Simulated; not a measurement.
A self-consistent single point of the (001) slab of SnGe3 (cut from a parent of space group no. 139; 8 atoms in the cell) with the unnamed code.

Method of the run: LDA (PW92), PAW files made with PBE (plane waves; the unnamed code).

```xyz
8
Lattice="4.3640 0.0000 0.0000 0.0000 4.3640 0.0000 0.0000 0.0000 22.6745" Properties=species:S:1:pos:R:3 pbc="T T T"
Sn     0.0000     0.0000    14.6745
Sn     2.1820     2.1820    10.2248
Ge     0.0000     2.1820     8.0000
Ge     2.1820     0.0000     8.0000
Ge     2.1820     2.1820    14.6745
Ge     2.1820     0.0000    12.4497
Ge     0.0000     2.1820    12.4497
Ge     0.0000     0.0000    10.2248
```

Reference input (self-consistent single point, DFT, LDA (PW92), plane waves, PAW files made with PBE): kpoints.mp_grid.grid = 7 7 1; hamiltonian.xc = lda; hamiltonian.pseudopotentials = {kind: paw} (the program's default PAW files); scf.occupations.method = methfessel_paxton; scf.occupations.width = 0.1 eV. This run's input differs from it in these lines:

Unnamed-code input:
```diff
@@ -15,2 +15,4 @@
     - { symbol: Ge, position: [0.00000000, 0.00000000, 0.45093800] }
+basis:
+  ecutwfc: 840.0 eV
 kpoints:
```

Output, abridged:

```
SCF iter   1: F=—  HF=-37049.931333 eV  |F-HF|=—  |Δ(HF+E_count)|=         —  Δρ=7.77e-3  dr2=1.78e0  ethr=1.54e-3  ⟨swp⟩=1.2  Hψ=3458  notcnv=0
all-band conjugate gradients solve this SCF's bands
preconditioner: auto → LDOS
SCF iter   2: F=—  HF=-37049.681110 eV  |F-HF|=—  |Δ(HF+E_count)|=   2.50e-1  S|Δr|=    0.00e0  Δρ=5.24e-3  dr2=1.90e-1  ethr=1.54e-3  ⟨swp⟩=3.2  Hψ=1233  notcnv=0  defer=4
   [... lines left out ...]
SCF iter   7: F=—  HF=-37049.631875 eV  |F-HF|=—  |Δ(HF+E_count)|=   1.06e-5  S|Δr|=    0.00e0  Δρ=2.74e-5  dr2=8.19e-6  ethr=3.38e-8  ⟨swp⟩=2.0  Hψ=862  notcnv=0  defer=32
SCF iter   8: F=—  HF=-37049.631874 eV  |F-HF|=—  |Δ(HF+E_count)|=   1.49e-6  S|Δr|=    0.00e0  Δρ=6.87e-6  dr2=4.61e-7  ethr=7.32e-9  ⟨swp⟩=2.0  Hψ=860  notcnv=0  defer=32
SCF iter   9: F=-37049.631874 eV  HF=-37049.631874 eV  |F-HF|=7.54e-8  |Δ(HF+E_count)|=   1.01e-7  S|Δr|=    0.00e0  Δρ=2.34e-6  dr2=8.71e-8  ethr=8.93e-11  ⟨swp⟩=12.3  Hψ=3209  notcnv=0
SCF 1 converged in 9 iterations: F = -37049.631874 eV  dr2 = 8.71e-8
Stability not checked (fill_not_monotonic)
Free energy (F): -37049.631874 eV
Internal energy: -37049.623266 eV  (E = F + TS)
E sigma→0 (E₀):  -37049.629722 eV
Entropy (-TS):   -0.008607 eV (-1.076 meV/atom)
Fermi energy:    1.471167 eV
--- Forces (eV/Å), atoms counted from 1 ---
  atom   1  Sn     0.00000000     0.00000000    -0.26345180
  atom   2  Sn     0.00000000     0.00000000    -0.49582939
  atom   3  Ge    -0.00000000     0.00000000     0.58708778
  atom   4  Ge     0.00000000     0.00000000     0.58708778
   [... lines left out ...]
  atom   8  Ge     0.00000000     0.00000000    -0.53938168
--- Stress (GPa, compression-positive) ---
       -2.542578       0.000000      -0.000000
        0.000000      -2.542578       0.000000
       -0.000000       0.000000      -1.943441
  P = ⅓ Tr σ = -2.3429 GPa (-23.429 kbar)
  The stress holds the Pulay correction. Without it, at fixed plane waves, as pw.x and ABINIT print it: P = -2.3440 GPa
```

The run converged in 9 iterations. Against the reference run, which used the default cutoff of 420 eV, the free energy goes down by 1.1 meV/atom and the largest force stays at 0.778 eV/Å.

The starting cell comes from a database of computed structures (which also holds hypothetical and non-ambient phases and stackings), without a prior relaxation at this level. The slab is cut from that crystal, and its faces are unrelaxed. Spin polarisation is off, though cut faces can carry moments; the slab shows no gap. The two faces of this cut differ, and no dipole correction was used.

Cost on one core of a shared machine: roughly 80 s.
